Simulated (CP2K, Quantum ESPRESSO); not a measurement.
A CP2K input for a self-consistent single point of a sheet of CdI2 (3 atoms in the cell) (DFT LDA (Pade form), GPW, DZVP-MOLOPT-SR-GTH basis, GTH-PADE potentials (GTH_POTENTIALS)):

```
&GLOBAL
  PROJECT run
  RUN_TYPE ENERGY_FORCE
  PRINT_LEVEL LOW
&END GLOBAL
&FORCE_EVAL
  METHOD Quickstep
  STRESS_TENSOR ANALYTICAL
  &DFT
    BASIS_SET_FILE_NAME BASIS_MOLOPT
    POTENTIAL_FILE_NAME GTH_POTENTIALS
    &QS
      METHOD GPW
      EPS_DEFAULT 1E-10
    &END QS
    &MGRID
      CUTOFF 500
      REL_CUTOFF 40
      NGRIDS 5
    &END MGRID
    &SCF
      SCF_GUESS ATOMIC
      EPS_SCF 1E-6
      MAX_SCF 100
      ADDED_MOS 5
      &DIAGONALIZATION
        ALGORITHM STANDARD
      &END DIAGONALIZATION
      &MIXING
        METHOD BROYDEN_MIXING
        ALPHA 0.3
        NBUFFER 10
        BETA 1.5
      &END MIXING
      &SMEAR ON
        METHOD FERMI_DIRAC
        ELECTRONIC_TEMPERATURE [K] 1160.45
      &END SMEAR
    &END SCF
    &KPOINTS
      SCHEME MONKHORST-PACK 6 6 1
      GAMMA_CENTERED T
    &END KPOINTS
    &XC
      &XC_FUNCTIONAL PADE
      &END XC_FUNCTIONAL
    &END XC
    &PRINT
      &MO
        EIGENVALUES T
        OCCUPATION_NUMBERS T
        NDIGITS 8
        FILENAME mo
        &EACH
          QS_SCF 0
        &END EACH
        ADD_LAST NUMERIC
      &END MO
      &MULLIKEN OFF
      &END MULLIKEN
    &END PRINT
  &END DFT
  &SUBSYS
    &CELL
      A 4.24000000 0.00000000 0.00000000
      B -2.12000000 3.67194800 0.00000000
      C 0.00000000 0.00000000 17.44735600
      PERIODIC XYZ
    &END CELL
    &COORD
      SCALED
      Cd       0.03414700     0.01670000     0.50452500
      I        0.30268200     0.64991300     0.59448300
      I        0.66317100     0.33338600     0.40099200
    &END COORD
    &KIND Cd
      BASIS_SET DZVP-MOLOPT-SR-GTH-q12
      POTENTIAL GTH-PADE-q12
    &END KIND
    &KIND I
      BASIS_SET DZVP-MOLOPT-SR-GTH-q7
      POTENTIAL GTH-PADE-q7
    &END KIND
  &END SUBSYS
  &PRINT
    &FORCES ON
    &END FORCES
    &STRESS_TENSOR ON
    &END STRESS_TENSOR
  &END PRINT
&END FORCE_EVAL
```

Problem. Give the Quantum ESPRESSO input for the same structure, mesh, smearing and functional.

Solution. This is the input that was run; spellings and numerical settings could be chosen otherwise.

```fortran
&control
  calculation = 'scf',
  prefix = 'pwscf',
  outdir = './work',
  pseudo_dir = './',
  tprnfor = .true.,
  tstress = .true.,
/
&system
  ibrav = 0,
  nat = 3,
  ntyp = 2,
  ecutwfc = 40,
  ecutrho = 200,
  occupations = 'smearing',
  smearing = 'fd',
  degauss = 0.0073499,
/
&electrons
  conv_thr = 1.0d-10,
  mixing_beta = 0.2,
/
ATOMIC_SPECIES
Cd   112.4140  cd_lda_v1.uspp.F.UPF
I    126.9045  i_lda_v1.uspp.F.UPF
ATOMIC_POSITIONS crystal
Cd    0.0341470000    0.0167000000    0.5045250000
I     0.3026820000    0.6499130000    0.5944830000
I     0.6631710000    0.3333860000    0.4009920000
K_POINTS automatic
6 6 1  0 0 0
CELL_PARAMETERS angstrom
   4.2400000000     0.0000000000     0.0000000000
  -2.1200000000     3.6719480000     0.0000000000
   0.0000000000     0.0000000000    17.4473560000
```

Basis, cutoffs, solver keys and any potentials are the target program's own. This input uses DFT, LDA (PZ), plane waves, GBRV 1.5 ultrasoft (LDA) pseudopotentials. LDA parametrisations can differ slightly between programs.

The starting cell was generated: these elements placed on a structure prototype, without a prior relaxation; it need not be a known phase or ordering of this composition. Its atoms were displaced at random.
